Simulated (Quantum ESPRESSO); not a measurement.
## A self-consistent single point of MoTe2 (P1, 6 atoms in the cell) with Quantum ESPRESSO

Method of the run: PBE, PSlibrary PAW (PBE) pseudopotentials (plane waves; Quantum ESPRESSO).

The input file:

```fortran
&CONTROL
 calculation = 'scf',
 prefix = 'mote2',
 outdir = './out',
 pseudo_dir = './',
 tprnfor = .true.,
 tstress = .true.,
/
&SYSTEM
 ibrav = 0,
 celldm(1) = 6.651835269,
 nat = 6,
 ntyp = 2,
 ecutwfc = 55,
 ecutrho = 330,
 occupations = 'smearing',
 smearing = 'fd',
 degauss = 0.0036749,
/
&ELECTRONS
 conv_thr = 1.0d-9,
/
ATOMIC_SPECIES
Te   127.6000  Te.pbe-n-kjpaw_psl.1.0.0.UPF
Mo    95.9500  Mo.pbe-spn-kjpaw_psl.1.0.0.UPF
ATOMIC_POSITIONS {crystal}
Te    0.317313000    0.664296000    0.876891000
Te    0.664924000    0.330885000    0.380025000
Te    0.671624000    0.331216000    0.120899000
Te    0.348064000    0.679866000    0.621904000
Mo    0.326074000    0.671741000    0.250074000
Mo    0.672000000    0.321996000    0.750207000
K_POINTS {automatic}
5 5 1  0 0 0
CELL_PARAMETERS {alat}
   0.500000052    -0.866025374     0.000000000
   0.500000052     0.866025374     0.000000000
   0.000000000     0.000000000     3.965909502
```

Output, abridged:

```
     file Te.pbe-n-kjpaw_psl.1.0.0.UPF: wavefunction(s)  5S 5P renormalized
     file Mo.pbe-spn-kjpaw_psl.1.0.0.UPF: wavefunction(s)  4S 4D renormalized
     G-vector sticks info
     --------------------
     sticks:   dense  smooth     PW     G-vecs:    dense   smooth      PW
     Sum        1015     673    199               102435    55817    8749

     bravais-lattice index     =            0
     lattice parameter (alat)  =       6.6518  a.u.
     unit-cell volume          =    1010.8761 (a.u.)^3
     number of atoms/cell      =            6
     number of atomic types    =            2
     number of electrons       =        52.00
     number of Kohn-Sham states=           31
     kinetic-energy cutoff     =      55.0000  Ry
     charge density cutoff     =     330.0000  Ry
     scf convergence threshold =      1.0E-09
     mixing beta               =       0.7000
     number of iterations used =            8  plain     mixing
     Exchange-correlation= SLA  PW   PBX  PBC
                           (   1   4   3   4   0   0   0)

     crystal axes: (cart. coord. in units of alat)
               a(1) = (   0.500000  -0.866025   0.000000 )
               a(2) = (   0.500000   0.866025   0.000000 )
               a(3) = (   0.000000   0.000000   3.965910 )

     reciprocal axes: (cart. coord. in units 2 pi/alat)
               b(1) = (  1.000000 -0.577350  0.000000 )
               b(2) = (  1.000000  0.577350 -0.000000 )
               b(3) = ( -0.000000  0.000000  0.252149 )

     ./Te.pbe-n-kjpaw_psl.1.0.0.UPF
     Pseudo is Projector augmented-wave + core cor, Zval =  6.0
     Shape of augmentation charge: PSQ
     Using radial grid of 1245 points,  6 beta functions with:
     Q(r) pseudized with 0 coefficients

     ./Mo.pbe-spn-kjpaw_psl.1.0.0.UPF
     Pseudo is Projector augmented-wave + core cor, Zval = 14.0
     Shape of augmentation charge: PSQ
     Using radial grid of 1229 points,  6 beta functions with:
     Q(r) pseudized with 0 coefficients

     atomic species   valence    mass     pseudopotential
     Te                6.00   127.60000     Te( 1.00)
     Mo               14.00    95.95000     Mo( 1.00)

     No symmetry found

   Cartesian axes

     site n.     atom                  positions (alat units)
         1        Te     tau(   1) = (   0.4908046   0.3004961   3.4776703  )
         2        Te     tau(   2) = (   0.4979046  -0.2892862   1.5071448  )
         3        Te     tau(   3) = (   0.5014201  -0.2948020   0.4794745  )
         4        Te     tau(   4) = (   0.5139651   0.2873490   2.4664150  )
         5        Mo     tau(   5) = (   0.4989076   0.2993564   0.9917709  )
         6        Mo     tau(   6) = (   0.4969981  -0.3031123   2.9752531  )

     number of k points=    13  Fermi-Dirac smearing, width (Ry)=  0.0037
                       cart. coord. in units 2pi/alat
        k(    1) = (   0.0000000   0.0000000   0.0000000), wk =   0.0800000
        k(    2) = (   0.2000000   0.1154701   0.0000000), wk =   0.1600000
        k(    3) = (   0.4000000   0.2309401   0.0000000), wk =   0.1600000
   [... 10 lines left out ...]

     Dense  grid:   102435 G-vectors     FFT dimensions: (  40,  40, 160)

     Smooth grid:    55817 G-vectors     FFT dimensions: (  32,  32, 125)

     Initial potential from superposition of free atoms

     starting charge      51.9974, renormalised to      52.0000

     Self-consistent Calculation

     iteration #  1     ecut=    55.00 Ry     beta= 0.70
     Davidson diagonalization with overlap
     ethr =  1.00E-02,  avg # of iterations =  2.0

     total energy              =   -2177.61459610 Ry
     estimated scf accuracy    <       1.04675444 Ry

     iteration #  2     ecut=    55.00 Ry     beta= 0.70
     Davidson diagonalization with overlap
     ethr =  2.01E-03,  avg # of iterations =  5.8

     total energy              =   -2176.84634870 Ry
     estimated scf accuracy    <      14.11151209 Ry

     iteration #  3     ecut=    55.00 Ry     beta= 0.70
     Davidson diagonalization with overlap
     ethr =  2.01E-03,  avg # of iterations =  5.1

     total energy              =   -2178.31046506 Ry
     estimated scf accuracy    <       0.21365469 Ry

   [... 13 blocks of this kind left out ...]

     iteration # 17     ecut=    55.00 Ry     beta= 0.70
     Davidson diagonalization with overlap
     ethr =  1.59E-11,  avg # of iterations =  2.8

     total energy              =   -2178.35515044 Ry
     estimated scf accuracy    <          1.9E-09 Ry

     iteration # 18     ecut=    55.00 Ry     beta= 0.70
     Davidson diagonalization with overlap
     ethr =  3.58E-12,  avg # of iterations =  2.2

     End of self-consistent calculation

          k = 0.0000 0.0000 0.0000 (  6945 PWs)   bands (ev):

   -50.8047 -50.7937 -24.9843 -24.9655 -24.8746 -24.8509 -24.8452 -24.8303
    -3.0370  -2.7103  -2.1497  -1.6547   4.1224   5.4070   6.9367   8.0426
     8.1478   8.2071   8.2764   8.7104   8.8946   8.9950   9.1208   9.1634
     9.7329  10.0646  12.7252  12.8699  13.0483  13.1382  13.2441

          k = 0.2000 0.1155 0.0000 (  6945 PWs)   bands (ev):

   -50.8012 -50.7902 -24.9738 -24.9554 -24.9187 -24.8874 -24.8639 -24.8436
    -2.4866  -2.1719  -1.7529  -1.3131   4.7049   5.9226   6.5705   7.0111
     7.1721   7.5303   8.3762   8.4577   8.5196   8.6548   8.6680   9.0331
     9.3607   9.5638  11.4984  11.9690  12.0319  12.2353  12.5210

   [... 11 blocks of this kind left out ...]

     the Fermi energy is    10.3643 ev

!    total energy              =   -2178.35515044 Ry
     estimated scf accuracy    <          2.2E-10 Ry
     smearing contrib. (-TS)   =      -0.00001201 Ry
     internal energy E=F+TS    =   -2178.35513843 Ry

     The total energy is F=E-TS. E is the sum of the following terms:
     one-electron contribution =    -180.46524030 Ry
     hartree contribution      =     115.92835347 Ry
     xc contribution           =    -105.55354289 Ry
     ewald contribution        =    -214.48248627 Ry
     one-center paw contrib.   =   -1793.78222243 Ry

     convergence has been achieved in  18 iterations

     Forces acting on atoms (cartesian axes, Ry/au):

     atom    1 type  1   force =     0.00693685   -0.02559825    0.02809777
     atom    2 type  1   force =     0.00101196    0.01065735    0.00174828
     atom    3 type  1   force =    -0.00255358    0.01558994   -0.00729375
     atom    4 type  1   force =    -0.01703868   -0.01414034   -0.01659814
     atom    5 type  2   force =     0.00157917   -0.02653629    0.00516975
     atom    6 type  2   force =     0.01006428    0.04002759   -0.01112391

     Total force =     0.072386     Total SCF correction =     0.000082

          total   stress  (Ry/bohr**3)                   (kbar)     P=       38.16
   0.00028992   0.00000857   0.00008636           42.65        1.26       12.70
   0.00000857   0.00015256  -0.00004950            1.26       22.44       -7.28
   0.00008636  -0.00004950   0.00033568           12.70       -7.28       49.38

   JOB DONE.
```

The run converged in 18 iterations.

The starting cell has typed, rounded lattice constants, without a prior relaxation at this level. Its atoms were displaced at random from the sites of space group no. 194. With a pressure of about 4 GPa the cell is away from its equilibrium volume at this level. Forces in this geometry exceed 1 eV/Å.

Cost on one core of a shared machine: roughly 2 min.
